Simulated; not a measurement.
Consider O vacancy in LiTaO3 (R3c), charge state +2. All values below come from PBE, PAW (plane waves to 420 eV).

Settings: 120 host sites, the relaxed PBE lattice, the Γ point alone, smearing 0.01 eV, spin-restricted, no image-charge correction. No zero-point or tunnelling terms. Spin-orbit coupling is left out. The charge state is imposed; whether it is stable for some Fermi level was not computed. Forms of the defect that were not tried may lie lower.

Barriers: single points on a 2×2×2 k-point mesh shifted by half a step along c at the bands' geometries.

The step: a nearby O atom hops onto the vacant site; the atom moves 2.45 Å along (-0.21, 0.33, 0.00) of the unit cell; the moving atom starts with neighbours Li at 2.25, Li at 2.47; Ta at 1.95, Ta at 2.03 Å and ends with Li at 2.06, Li at 2.35; Ta at 1.95, Ta at 2.06 Å.

**Question.** Give the migration barrier of this step at the level PBE, PAW.

**Answer.** 761 meV, the same both ways. At the saddle the moving atom has neighbours Li at 1.94, Li at 2.02; Ta at 1.87 Å. The saddle point's order was not checked.
